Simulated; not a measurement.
A 16-atom cell of Cd(Se,Te) started in the zinc blende structure, site fractions Se 0.625, Te 0.375, short-range order -0.07 among the nearest mixed sites of the first mixed sublattice (0 is random, a negative value favours unlike neighbours), space group P1 at the end. The mixed sublattice has 8 sites.

The mixing enthalpy is taken against the end members in the zinc blende type (which need not be the stable form of CdSe), relaxed in the same cell and mesh.

Methods: PBE (plane waves to 420 eV, PAW); PBE with spin-orbit coupling (plane waves to 420 eV, PAW). Geometries and values that name no level are of the first. Values not marked SOC have no spin–orbit coupling. Its k-point mesh 4×4×4, Fermi–Dirac width 0.01 eV.

```json
[
 {"cell": "CdSe", "energy at zero smearing (eV)": "-109798.369", "PBE gap (eV)": "0.495"},
 {"cell": "CdTe", "energy at zero smearing (eV)": "-121882.709", "PBE gap (eV)": "0.583"},
 {"cell": "Cd8Se5Te3", "energy at zero smearing (eV)": "-114329.738", "PBE gap (eV)": "0.222"}
]
```

Problem. Work out the mixing enthalpy per mixed site and the interaction parameter Ω of a regular solution, and the gap bowing b.

Solution. With x = 3/8 of the second end member, ΔH = [-114329.738 − 5/8 × (-109798.369) − 3/8 × (-121882.709)] / 8 = 32.3 meV against the separate end members. Ω = ΔH / x(1 − x) = 138 meV. b = [5/8 × 0.495 + 3/8 × 0.583 − 0.222] / x(1 − x) = 1.31 eV, from this one cell.
